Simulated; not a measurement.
```xyz
16
Lattice="0.0220 5.7523 5.7857 5.7523 0.0221 5.7856 5.7742 5.7742 0.0002" Properties=species:S:1:pos:R:3 pbc="T T T"
Si    -0.0027    -0.0034    -0.0257
Si     2.8834     2.8841     0.1446
Si     2.9476     0.0819     2.8298
Si     5.6861     2.8225     2.8312
Si     0.0855     2.9481     2.8274
Si     2.8220     5.6827     2.8288
Sn     2.8848     2.8825     5.7779
Sn     5.7681     5.7772     5.9435
Si     1.4543     1.4517     1.4326
Si     4.3161     4.3136     1.4322
Si     4.3875     1.3809     4.2558
Sn     7.2640     4.2798     4.2621
Si     1.3823     4.3861     4.2572
Sn     4.2750     7.2689     4.2548
Si     4.3199     4.3194     7.3835
Si     7.2239     7.2235     7.3870
```

The mixing enthalpy is taken against the end members in the diamond type, relaxed in the same cell and mesh.

Values marked by level come from PBE (plane waves to 420 eV, PAW); PBE with spin-orbit coupling (plane waves to 420 eV, PAW). Geometries and values that name no level are of the first. Values not marked SOC have no spin–orbit coupling. Its k-point mesh 4×4×4, Fermi–Dirac width 0.01 eV.

Task: Give the composition and order of this alloy cell, and its volume, bond lengths, mixing enthalpy and gap.

Result: A 16-atom cell of (Si,Sn) started in the diamond structure, site fractions Si 0.750, Sn 0.250, short-range order 0.00 among the nearest mixed sites of the first mixed sublattice (0 is random, a negative value favours unlike neighbours), space group P1 at the end.
* **volume per atom**: 23.93 Å³
* **Si–Si bonds (within 1.22 times the sum of covalent radii)**: 2.428 Å on average, from 2.374 to 2.523 (18)
* **Si–Sn bonds (within 1.22 times the sum of covalent radii)**: 2.572 Å on average, from 2.509 to 2.614 (12)
* **Sn–Sn bonds (within 1.22 times the sum of covalent radii)**: 2.703 Å on average, from 2.703 to 2.703 (2)
* **mixing enthalpy per site of the mixed sublattice**: 146 meV
* **departure of the mean lattice parameter from Vegard's line**: under 0.15 %, inside the noise of the relaxations
* **PBE gap over the mesh and listed points off it**: 0.20 eV
* **PBE+SOC gap over the mesh and listed points off it**: 0.17 eV
